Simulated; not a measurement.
Functionals compared on OH on the 1x1 (101) surface of anatase TiO2 (cut with top plane O), one in a 2x1 cell, started at the site 'top O #2', in the program (plane waves, PAW). The structure was relaxed with PBE; the other rows are single points on it, each with its references at the same level. Cutoff 420 eV (500 eV for r2SCAN). The points keep PBE's geometry, so the relaxation of a polaron and the settling of charge on one site are left out. HSE06 used the coarser mesh 2x3x1.

Host crystal: anatase TiO2, with a band gap (PBE, scalar-relativistic without spin-orbit coupling).

Set-up: 38 atoms, 9.4 Å thick at the start under the adsorbate (thin: gaps and levels are the slab's own); mesh 3x4x1; 0.01 eV smearing; dipole correction on; 14 atoms held, the rest relaxed; no symmetry held; spin-polarised, ending with about 1.0 μB a cell; orders that need a larger cell were not tried, no spin-orbit, no U, no dispersion correction. It is one chosen start, not shown to be the lowest state of the adsorbate. These notes are the PBE run's. r2SCAN: The program's check for a lower electronic state was not made. HSE06: The program's check for a lower electronic state was not made. Adsorption energies are against H2O(g) − ½ H2(g). A negative adsorption energy means that the adsorbate is more stable on the surface than in its reference.

A dash marks a value that is undefined for that row or was read on another mesh.

| functional | adsorption energy (eV) | gap of the slab on its k-mesh (eV) | highest filled level below the top vacuum level (eV) | magnetic moment of the cell (μB) |
|---|---|---|---|---|
| PBE | 2.29 | 0.82 | 7.09 | 1.00 |
| RPBE | 2.39 | 0.86 | 6.97 | 1.00 |
| r2SCAN | 2.13 | 1.37 | 7.27 | 1.00 |
| HSE06 | 2.44 | – | – | 1.00 |

The program is a quantum-chemistry and plane-wave code.
